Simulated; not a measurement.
CdTe (R3m), r2SCAN with spin-orbit coupling, rigid bands run with an electronic-structure code: Condition of this run: biaxial stress in (111) of -2 GPa (compression positive) (the target of the relaxation). band gap 0.79 eV, N_c = 7.14e17 cm⁻³ and N_v = 6.28e18 cm⁻³ at 300 K, conductivity masses of 0.0970 mₑ (electrons) and 0.352 mₑ (holes), both averaged over directions. Take k_BT = 0.02585 eV.

Question: What thermal injection velocity √(2k_BT/πm) limits a ballistic channel?

Answer: 1.73e7 cm/s for electrons and 9.07e6 cm/s for holes, a ratio of √(m_h/m_e) = 1.90, for dilute carriers.

Question: Find the intrinsic carrier density and the intrinsic Fermi level.

Answer: n_i = √(N_c N_v) exp(−E_g/2k_BT) = 2.12e18 × exp(−15.28) = 4.9e11 cm⁻³. The level lies (k_BT/2) ln(N_v/N_c) = 28 meV from mid-gap (positive towards the conduction band). Each 0.1 eV added to the gap lowers n_i by a factor of 6.9.

Question: A film of it is 8 nm thick. Estimate the confinement energies in an infinite well with the averaged masses.

Answer: ħ²π²/(2m t²) = 0.376 eV·nm²/(m/mₑ × t²) gives 60.6 meV for electrons and 16.7 meV for holes, so the gap would widen to about 0.87 eV. Finite barriers and nonparabolic bands lower this, and with several valleys or bands the heaviest mass along the normal sets the lowest level, not this average.

Rigid, parabolic bands with the computed gap; masses take one relaxation time for all states. Under this stress the holes are far lighter along [111] than in the (111) plane, so their velocity and confinement energy depend strongly on direction, and the averaged mass gives only a rough scale. Geometry: cell and atoms relaxed with PBEsol.
